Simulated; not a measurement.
Consider interstitial Na in theta Al2O3, charge state +1. Computed with PBE, PAW (plane waves to 420 eV).

Settings: 120 host sites, the relaxed PBE lattice, the Γ point alone, smearing 0.01 eV, spin-restricted, no image-charge correction. Energies are static. The host's phase is taken as given; its stability against other phases was not computed. The charge state is imposed; whether it is stable for some Fermi level was not computed. Sites that were not tried may lie lower.

Barriers: single points on a 2×2×2 k-point mesh shifted by half a step at the bands' geometries.

Relaxed starting cell (atoms counted from 1):

```xyz
121
Lattice="11.9338 0.0000 0.0000 0.0000 8.8227 0.0000 -2.7492 0.0000 11.0041" Properties=species:S:1:pos:R:3 pbc="T T T"
Al    -0.0055    -0.0024     4.4248
Al    -1.6378    -0.0026     9.7766
Al    -0.0186     2.9379     4.4032
Al    -1.4204     2.9473     9.8662
Al    -0.0187     5.8799     4.4031
Al    -1.4203     5.8703     9.8662
Al     4.8095     1.5503     1.1924
Al     3.2226     1.4676     6.5855
Al     4.6001     4.4090     1.1290
Al     3.2224     4.4088     6.6159
Al     4.8088     7.2675     1.1922
Al     3.2226     7.3501     6.5855
Al     1.3062     1.5058     1.7752
Al     0.0676     1.4776     7.2788
Al     1.4122     4.4088     1.7153
Al     0.0839     4.4089     7.2604
Al     1.3064     7.3118     1.7750
Al     0.0677     7.3402     7.2786
Al     3.1496    -0.0025     3.7055
Al     1.8881    -0.0024     9.1732
Al     3.1275     2.9451     3.7438
Al     1.8039     2.9523     9.2727
Al     3.1272     5.8724     3.7441
Al     1.8039     5.8656     9.2726
O      1.2890    -0.0026     0.5671
O      0.3942    -0.0024     6.1581
O      1.7078     2.9186     0.5894
O      0.4031     2.9360     6.1259
O      1.7078     5.8989     0.5893
O      0.4031     5.8817     6.1258
O      2.8215     1.4631     4.8531
O      1.6122     1.4903    10.4464
O      2.8127     4.4087     4.8862
O      1.4623     4.4090    10.4185
O      2.8215     7.3546     4.8531
O      1.6116     7.3278    10.4463
O      1.2754    -0.0023     3.1120
O     -0.0992    -0.0023     8.7553
O      1.2809     2.9301     3.1162
O     -0.0662     2.9237     8.6575
O      1.2809     5.8877     3.1163
O     -0.0663     5.8942     8.6573
O      3.3080     1.4305     2.2653
O      1.9343     1.4544     7.8883
O      3.2732     4.4089     2.3550
O      1.9292     4.4089     7.8977
O      3.3076     7.3876     2.2651
O      1.9343     7.3634     7.8882
O      5.6048    -0.0026     1.4416
O      4.1528    -0.0025     6.8883
O      5.6340     3.0269     1.4594
O      4.1516     2.9339     6.8956
O      5.6339     5.7913     1.4592
O      4.1516     5.8837     6.8956
O     -0.9445     1.4616     4.1239
O     -2.4145     1.5317     9.5236
O     -0.9456     4.4089     4.1047
O     -2.3609     4.4088     9.5774
O     -0.9445     7.3563     4.1240
O     -2.4145     7.2858     9.5236
Al     5.9439     1.4675     4.3740
Al     4.5951     1.4827     9.8883
Al     5.9255     4.4088     4.3506
Al     4.6207     4.4090     9.8954
Al     5.9438     7.3501     4.3740
Al     4.5954     7.3352     9.8884
Al    10.5766    -0.0026     1.1165
Al     9.1949    -0.0024     6.6222
Al    10.5106     2.9650     1.1057
Al     9.2107     2.9374     6.6478
Al    10.5105     5.8526     1.1057
Al     9.2108     5.8805     6.6479
Al     7.4691    -0.0025     1.7687
Al     6.0197    -0.0025     7.2279
Al     7.4740     2.9628     1.7757
Al     6.0198     2.9465     7.2186
Al     7.4738     5.8552     1.7758
Al     6.0199     5.8711     7.2185
Al     9.1261     1.4693     3.7790
Al     7.6769     1.4891     9.2343
Al     9.1186     4.4090     3.8028
Al     7.7100     4.4088     9.2321
Al     9.1261     7.3486     3.7791
Al     7.6769     7.3285     9.2343
O      7.7266     1.4781     0.6165
O      6.3274     1.4686     6.0923
O      7.8136     4.4090     0.6112
O      6.3122     4.4089     6.0710
O      7.7269     7.3398     0.6165
O      6.3274     7.3490     6.0923
O      8.8018    -0.0024     4.9058
O      7.4342    -0.0026    10.3890
O      8.8199     2.9333     4.9270
O      7.3659     2.9500    10.3853
O      8.8199     5.8846     4.9271
O      7.3659     5.8677    10.3853
O      7.2659     1.4731     3.1352
O      5.8692     1.4687     8.6047
O      7.2825     4.4090     3.1556
O      5.8708     4.4089     8.5888
O      7.2660     7.3447     3.1353
O      5.8692     7.3490     8.6046
O      9.2738    -0.0024     2.3932
O      7.8747    -0.0025     7.8638
O      9.2667     2.9476     2.4164
O      7.8657     2.9496     7.8578
O      9.2668     5.8701     2.4164
O      7.8657     5.8681     7.8577
O     11.4176     1.5141     1.4635
O     10.1513     1.4591     6.9380
O     11.4877     4.4088     1.4019
O     10.1596     4.4089     6.9435
O     11.4177     7.3034     1.4636
O     10.1514     7.3588     6.9381
O      5.0014    -0.0025     4.0596
O      3.6912    -0.0025     9.5728
O      4.9850     2.9292     4.0505
O      3.6615     2.9558     9.5949
O      4.9849     5.8885     4.0505
O      3.6614     5.8623     9.5950
Na     0.4626    -0.0018    11.3524
```
Cell charge +1.

End state 1 differs by these moves (Å; atoms that move under 0.08 Å are left out):

| atom | element | Δx | Δy | Δz |
|---|---|---|---|---|
| 2 | Al | 0.04 | -0.08 | 0.04 |
| 4 | Al | -0.18 | 0.07 | -0.05 |
| 7 | Al | 0.04 | -0.08 | 0.04 |
| 11 | Al | -0.18 | 0.07 | -0.05 |
| 17 | Al | 0.10 | 0.02 | -0.04 |
| 22 | Al | 0.10 | 0.02 | -0.04 |
| 25 | O | 0.31 | -0.02 | -0.01 |
| 27 | O | -0.11 | 0.04 | -0.03 |
| 32 | O | 0.31 | -0.02 | -0.01 |
| 36 | O | -0.11 | 0.04 | -0.03 |
| 40 | O | -0.03 | -0.02 | 0.08 |
| 47 | O | -0.03 | -0.02 | 0.08 |
| 53 | O | -0.06 | 0.09 | -0.03 |
| 58 | O | -0.06 | 0.09 | -0.03 |
| 113 | O | 0.06 | 0.03 | -0.05 |
| 118 | O | 0.06 | 0.03 | -0.05 |
| 121 | Na | -0.47 | 1.47 | -0.70 |

Give the forward and backward barriers to end state 1 at the level PBE, PAW.

forward 0.35 eV, backward 0.35 eV; at the saddle point atom 121 has neighbours 2 Al at 2.43; 2 O at 1.95, 2 O at 2.38, O at 2.51, O at 2.52 Å. The saddle point's order was not checked, and it lies on a symmetry element of the cell, where a band can be held.
